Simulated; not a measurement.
White tin (β-Sn) was calculated with PBEsol (plane waves, PAW).

Settings: plane-wave cutoff 520 eV, 24×24×24 k mesh, Fermi–Dirac smearing of the program's default width, scalar-relativistic PAW data made under PBE.

Computed at the level's own relaxed cell.

Elastic tensor (GPa, Voigt notation, ions relaxed):

```
   68.3    64.2    35.1     0.0     0.0     0.0
   64.2    68.3    35.1     0.0     0.0     0.0
   35.1    35.1    96.9     0.0     0.0     0.0
    0.0     0.0     0.0    23.1     0.0     0.0
    0.0     0.0     0.0     0.0    23.1     0.0
    0.0     0.0     0.0     0.0     0.0    24.0
```

### Question
Work out the Voigt, Reuss and Hill averages of the bulk and shear moduli, Young's modulus and Poisson's ratio from the printed constants.

### Answer
K_V = [C11 + C22 + C33 + 2(C12 + C13 + C23)]/9 = [233.5 + 2 × 134.4]/9 = 55.8 GPa. G_V = [233.5 − 134.4 + 3 × 70.2]/15 = 20.6 GPa. From the compliances S = C⁻¹, K_R = 55.8 and G_R = 7.7 GPa. Hill means: K = 55.8, G = 14.2 GPa. E = 9KG/(3K + G) = 39 GPa, ν = (3K − 2G)/(6K + 2G) = 0.38, K/G = 3.93.

Measured, for comparison: elastic constant C11 75.3 GPa, elastic constant C12 61.6 GPa, elastic constant C44 21.9 GPa, elastic constant C33 95.5 GPa (temperature not stated, not corrected to a static lattice; as tabulated in Blaschke (2018), arXiv:1804.01586). Computed less measured: elastic constant C11 -9 %, elastic constant C12 +4.2 %, elastic constant C44 +5 %, elastic constant C33 +1.5 %. A static lattice is as a rule a little smaller and stiffer than an uncorrected measurement, which can account for part of this in the elastic constant C12, elastic constant C44, elastic constant C33.

Static lattice: no zero-point or thermal effects.
